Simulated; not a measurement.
Step 1 of the relaxation of Sn on the Cd site in zinc-blende CdTe, charge +2: positions (Å) and forces (eV/Å). Level of theory: PBE, PAW (plane waves to 420 eV). 2×2×2 shifted k-points, no spin polarisation. The relaxation began from host sites, with small random moves. Other starts of this defect can end lower.

```
64
Lattice="13.2400 0.0000 0.0000 0.0000 0.0000 -13.2400 0.0000 13.2400 0.0000" Properties=species:S:1:pos:R:3:forces:R:3 pbc="T T T"
Sn     0.0391     0.0002     0.0455   -0.1983    0.0637   -0.4506
Cd    -0.0087     3.3113    -3.3117    0.3901    0.2988   -0.2762
Cd     3.3099     3.3188     0.0019    0.3564    0.2989   -0.4343
Cd     3.3102    -0.0071    -3.3155    0.3182    0.4380   -0.2959
Te     1.6637     4.9654    -1.6571   -0.0915   -0.0648    0.0227
Te     1.6571     1.6633    -4.9678   -0.0600   -0.0876    0.0765
Te     4.9695     1.6619    -1.6586   -0.0884   -0.0824    0.0646
Te     4.9692     4.9708    -4.9704   -0.0307   -0.0249    0.0091
Cd     0.0061     6.6150    -0.0044   -0.0101    0.0210    0.0193
Cd    -0.0043     9.9351    -3.3161   -0.2180   -0.1663   -0.1497
Cd     3.3060     9.9220    -0.0003    0.2370   -0.1638    0.2879
Cd     3.3178     6.6166    -3.3129    0.0286   -0.0228   -0.0459
Te     1.6970    11.6270    -1.6639   -0.3669   -0.0833    0.2581
Te     1.6513     8.2712    -4.9577    0.0326    0.0878    0.0334
Te     4.9578     8.2784    -1.6593   -0.0301    0.0549    0.0087
Te     4.9596    11.5821    -4.9716   -0.0560   -0.0083    0.0744
Cd     0.0088    -0.0017    -6.6205   -0.0380    0.0231    0.0091
Cd    -0.0071     3.3144    -9.9265   -0.2878    0.1980    0.2123
Cd     3.3049     3.3140    -6.6137    0.0535    0.0586    0.0084
Cd     3.3058     0.0080    -9.9306    0.2326   -0.2574    0.1735
Te     1.6504     4.9645    -8.2827    0.0575   -0.0900   -0.0539
Te     1.6678     1.6969   -11.6260   -0.1547   -0.2542    0.2166
Te     4.9616     1.6571    -8.2669   -0.0767    0.0613   -0.1434
Te     4.9733     4.9648   -11.5885   -0.0985   -0.0637    0.0388
Cd    -0.0006     6.6120    -6.6241   -0.0031    0.0122    0.0349
Cd     0.0067     9.9357    -9.9319    0.2303   -0.2601    0.2169
Cd     3.3017     9.9323    -6.6227    0.0364   -0.0844   -0.0141
Cd     3.3168     6.6157    -9.9259    0.0371    0.0263    0.0186
Te     1.6535    11.5869    -8.2837   -0.0631    0.0877   -0.0708
Te     1.6625     8.2766   -11.5803   -0.0925    0.0434   -0.0770
Te     4.9564     8.2725    -8.2744    0.0291    0.0088    0.0207
Te     4.9708    11.5829   -11.5785   -0.1048    0.0837   -0.0942
Cd     6.6272    -0.0006    -0.0053   -0.0370    0.0127    0.0224
Cd     6.6128     3.3154    -3.3105   -0.0094    0.0476   -0.0462
Cd     9.9265     3.3070    -0.0077   -0.1242    0.1888    0.2096
Cd     9.9276    -0.0086    -3.3107   -0.2398   -0.2671   -0.2297
Te     8.2738     4.9722    -1.6603    0.0899   -0.0972   -0.0135
Te     8.2729     1.6633    -4.9677    0.0654   -0.0381    0.1092
Te    11.6106     1.6573    -1.7092    0.0883   -0.2813    0.5428
Te    11.5772     4.9606    -4.9660   -0.0032   -0.0560    0.0587
Cd     6.6279     6.6233    -0.0028   -0.0209    0.0209   -0.0251
Cd     6.6116     9.9307    -3.3132    0.0669   -0.0590   -0.0490
Cd     9.9314     9.9369     0.0056   -0.3223   -0.3703   -0.4238
Cd     9.9357     6.6248    -3.3049   -0.0456    0.0310   -0.0575
Te     8.2779    11.5796    -1.6484    0.0434    0.0590   -0.0040
Te     8.2753     8.2664    -4.9676   -0.0003    0.0627    0.0317
Te    11.5887     8.2831    -1.6566    0.0668    0.0521    0.0846
Te    11.5785    11.5802    -4.9690    0.1017    0.1033    0.0627
Cd     6.6149     0.0071    -6.6221    0.0204   -0.0112    0.0181
Cd     6.6271     3.3151    -9.9320    0.0017    0.0215    0.0801
Cd     9.9247     3.3029    -6.6217   -0.0439    0.0751   -0.0330
Cd     9.9305    -0.0052    -9.9373   -0.2080    0.2447    0.1923
Te     8.2697     4.9685    -8.2686    0.0625   -0.0282   -0.0601
Te     8.2770     1.6633   -11.5880    0.0854   -0.1100   -0.0594
Te    11.5776     1.6551    -8.2802    0.1067   -0.1079   -0.0772
Te    11.5835     4.9667   -11.5763    0.0622   -0.0908   -0.1492
Cd     6.6267     6.6150    -6.6233   -0.0373    0.0452    0.0042
Cd     6.6168     9.9264    -9.9224   -0.0280   -0.0656    0.0233
Cd     9.9264     9.9372    -6.6160   -0.0593   -0.0921    0.0141
Cd     9.9386     6.6179    -9.9286   -0.0645   -0.0197    0.0836
Te     8.2674    11.5804    -8.2733    0.1150    0.0156   -0.0921
Te     8.2824     8.2708   -11.5820    0.0612    0.1150    0.0363
Te    11.5861     8.2742    -8.2661   -0.0187    0.1179   -0.1234
Te    11.5792    11.5548   -11.6365    0.2545    0.3291    0.1711
```

The cell's energy here lies 0.35 eV above the relaxed end, reached after 4 steps.
